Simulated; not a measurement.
The parent structure is HfO2 in the fluorite structure (space group Fm-3m, No. 225; a = 5.098 Å). Axes: x, y, z lie along the cube axes.

One thing is altered: uniaxial strain ε_yy = +4.10 %, all other strain components held at zero, atoms relaxed at fixed cell with symmetry kept, which holds them at their fluorite fractional coordinates.

Levels (PAW, earlier PAW set): PBE (420 eV, no spin-orbit coupling); r2SCAN (500 eV, no spin-orbit coupling); HSE06 (420 eV, scalar-relativistic without spin-orbit coupling); PBE+SOC (600 eV, noncollinear with spin-orbit coupling).

One geometry, relaxed with PBE, under each level:

| level | band gap | lowest conduction level above the VBM at special points | electron mass | pressure |
|---|---|---|---|---|
| PBE | 3.32 eV | Γ 3.32 eV; X 3.43 eV; M 3.49 eV; S 4.09 eV | 0.40 mₑ along y, 1.2 mₑ across (at Γ) | -90.2 kbar |
| r2SCAN | 3.82 eV | Γ 3.82 eV; X 3.90 eV; M 3.97 eV; S 4.55 eV | 0.43 mₑ along y, 1.2 mₑ across (at Γ) | -149.7 kbar |
| HSE06 | 4.94 eV | Γ 4.94 eV; X 5.01 eV; M 5.07 eV | – | – |
| PBE+SOC | 3.33 eV | Γ 3.33 eV; X 3.44 eV; M 3.49 eV; S 4.08 eV | 0.41 mₑ along y, 1.3 mₑ across (at Γ) | – |

Single points use the geometry relaxed with PBE. Their cutoffs differ, which shifts pressures a little. HSE06 gaps are upper bounds (no full band path). The spin-orbit shifts are approximate. Spin-orbit coupling hardly changes the PBE gap here. Effective masses come from finite differences of ±0.01 Å⁻¹. Whether these cells are dynamically stable was not tested. This is not the structure that HfO2 has at room temperature and ambient pressure. k-point labels follow each cell's own Brillouin zone.
